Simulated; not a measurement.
Level of theory: PBE (plane waves to 420 eV, PAW).

Planar average of the electrostatic potential across the slab, in eV from the Fermi level, for O on the 1x1 (111) surface of fcc Pt, one in a 2x1 cell, started at the site 'hollow Pt-Pt-Pt over Pt at depth 4.6 Å':

```json
[
 {"z (Å)": "5.20", "V (eV)": "5.67"},
 {"z (Å)": "5.49", "V (eV)": "5.67"},
 {"z (Å)": "5.78", "V (eV)": "5.67"},
 {"z (Å)": "6.07", "V (eV)": "5.67"},
 {"z (Å)": "6.36", "V (eV)": "5.67"},
 {"z (Å)": "6.64", "V (eV)": "5.65"},
 {"z (Å)": "6.93", "V (eV)": "5.63"},
 {"z (Å)": "7.22", "V (eV)": "5.58"},
 {"z (Å)": "7.51", "V (eV)": "5.45"},
 {"z (Å)": "7.80", "V (eV)": "5.17"},
 {"z (Å)": "8.09", "V (eV)": "4.53"},
 {"z (Å)": "8.38", "V (eV)": "3.04"},
 {"z (Å)": "8.67", "V (eV)": "-0.71"},
 {"z (Å)": "8.96", "V (eV)": "-9.44"},
 {"z (Å)": "9.24", "V (eV)": "-18.81"},
 {"z (Å)": "9.53", "V (eV)": "-23.27"},
 {"z (Å)": "9.82", "V (eV)": "-20.44"},
 {"z (Å)": "10.11", "V (eV)": "-11.96"},
 {"z (Å)": "10.40", "V (eV)": "-2.97"},
 {"z (Å)": "10.69", "V (eV)": "0.25"},
 {"z (Å)": "10.98", "V (eV)": "-2.10"},
 {"z (Å)": "11.27", "V (eV)": "-10.49"},
 {"z (Å)": "11.56", "V (eV)": "-19.48"},
 {"z (Å)": "11.84", "V (eV)": "-23.55"},
 {"z (Å)": "12.13", "V (eV)": "-20.52"},
 {"z (Å)": "12.42", "V (eV)": "-12.02"},
 {"z (Å)": "12.71", "V (eV)": "-3.16"},
 {"z (Å)": "13.00", "V (eV)": "-0.10"},
 {"z (Å)": "13.29", "V (eV)": "-2.71"},
 {"z (Å)": "13.58", "V (eV)": "-11.15"},
 {"z (Å)": "13.87", "V (eV)": "-19.86"},
 {"z (Å)": "14.16", "V (eV)": "-23.49"},
 {"z (Å)": "14.44", "V (eV)": "-20.10"},
 {"z (Å)": "14.73", "V (eV)": "-11.50"},
 {"z (Å)": "15.02", "V (eV)": "-2.89"},
 {"z (Å)": "15.31", "V (eV)": "0.00"},
 {"z (Å)": "15.60", "V (eV)": "-2.62"},
 {"z (Å)": "15.89", "V (eV)": "-10.85"},
 {"z (Å)": "16.18", "V (eV)": "-19.74"},
 {"z (Å)": "16.47", "V (eV)": "-23.73"},
 {"z (Å)": "16.76", "V (eV)": "-20.96"},
 {"z (Å)": "17.04", "V (eV)": "-13.50"},
 {"z (Å)": "17.33", "V (eV)": "-6.75"},
 {"z (Å)": "17.62", "V (eV)": "-3.06"},
 {"z (Å)": "17.91", "V (eV)": "-0.03"},
 {"z (Å)": "18.20", "V (eV)": "3.29"},
 {"z (Å)": "18.49", "V (eV)": "5.18"},
 {"z (Å)": "18.78", "V (eV)": "5.64"},
 {"z (Å)": "19.07", "V (eV)": "5.80"},
 {"z (Å)": "19.36", "V (eV)": "5.85"},
 {"z (Å)": "19.64", "V (eV)": "5.87"},
 {"z (Å)": "19.93", "V (eV)": "5.88"},
 {"z (Å)": "20.22", "V (eV)": "5.88"},
 {"z (Å)": "20.51", "V (eV)": "5.88"},
 {"z (Å)": "20.80", "V (eV)": "5.88"},
 {"z (Å)": "21.09", "V (eV)": "5.88"},
 {"z (Å)": "21.38", "V (eV)": "5.88"},
 {"z (Å)": "21.67", "V (eV)": "5.88"},
 {"z (Å)": "21.96", "V (eV)": "5.88"}
]
```

Slab: 9 atoms, 6.9 Å thick at the start under the adsorbate (thin: gaps and levels are the slab's own); k 6x12x1, smearing 0.1 eV, dipole-corrected; 4 atoms held, the rest relaxed; symmetry of the start imposed; no spin, no spin-orbit, no U, no dispersion correction. At the end it is bonded to 3 Pt. In PBE it is, or lies within 0.03 eV of, the lowest of the starts that converged.

The vacuum level lies 5.88 eV above the Fermi level over the top face and 5.67 eV above it under the bottom face.
